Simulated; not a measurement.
Base system: SrTiO3 in the cubic perovskite structure (space group Pm-3m, No. 221; a = 3.9364 Å). Axes: x, y, z lie along the cube axes.

Computed with PBE (plane waves to 420 eV, PAW, no spin-orbit coupling).

For the base:

The band gap comes out as 1.84 eV and the smallest direct gap is 2.20 eV.

The change: a pure shear with ε_xy = ε_yx = 0.0067; the atoms relax in the strained cell.

Task: Estimate the effect on the energy relative to the base.

Result: The energy increases by 0.7 meV/atom.

Task: Estimate the effect on the band gap.

Result: The band gap shrinks by 0.03 eV to 1.81 eV.

Task: How does this affect the stress?

Result: The stress (xx, yy, zz, yz, xz, xy; compression positive) amounts to (0.02, 0.02, 0.02, 0.00, 0.00, -1.47) GPa.

Task: Estimate the effect on the smallest direct gap.

Result: The smallest direct gap shrinks by 0.06 eV, from 2.20 eV to 2.14 eV.

Whether these cells are dynamically stable was not tested. The final runs are not spin-polarised. Many cubic perovskites are stable only at high temperature; tilts and polar distortions were not tested.

The program is a quantum-chemistry and plane-wave code.
